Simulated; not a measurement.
A geometry from early in the relaxation of H on the 1x1 (111) surface of fcc Ni, ferromagnetic, one in a 2x1 cell, started at the site 'top Ni'.

```yaml
crystal:
  lattice:
    - [4.97715, 0.00000, 0.00000]
    - [-1.24429, 2.15517, 0.00000]
    - [0.00000, 0.00000, 25.50000]
  atoms:
    - { symbol: Ni, position: [0.16667, 0.66667, 0.38155] }
    - { symbol: Ni, position: [0.66667, 0.66667, 0.38155] }
    - { symbol: Ni, position: [0.33333, 0.33333, 0.46024] }
    - { symbol: Ni, position: [0.83333, 0.33333, 0.46024] }
    - { symbol: Ni, position: [0.00000, 0.00000, 0.53976] }
    - { symbol: Ni, position: [0.50000, 0.00000, 0.53976] }
    - { symbol: Ni, position: [0.16667, 0.66667, 0.61845] }
    - { symbol: Ni, position: [0.66667, 0.66667, 0.61845] }
    - { symbol: H, position: [0.16667, 0.66667, 0.68041] }
```

Set-up: 9 atoms, 6.0 Å thick at the start under the adsorbate (thin: gaps and levels are the slab's own); mesh 7x14x1; 0.1 eV smearing; dipole correction on; one frame; symmetry of the start imposed; spin-polarised, no spin-orbit, no U, no dispersion correction.

Problem. Which of the free atoms feel forces over three tenths of the largest in PBE, and what are they? Held atoms (counted from 1): 1, 2, 3, 4.

Solution. 

| atom | Fx (eV/Å) | Fy | Fz |
|---|---|---|---|
| Ni7 | -0.02 | -0.01 | 1.31 |
| H9 | 0.01 | 0.00 | -1.23 |
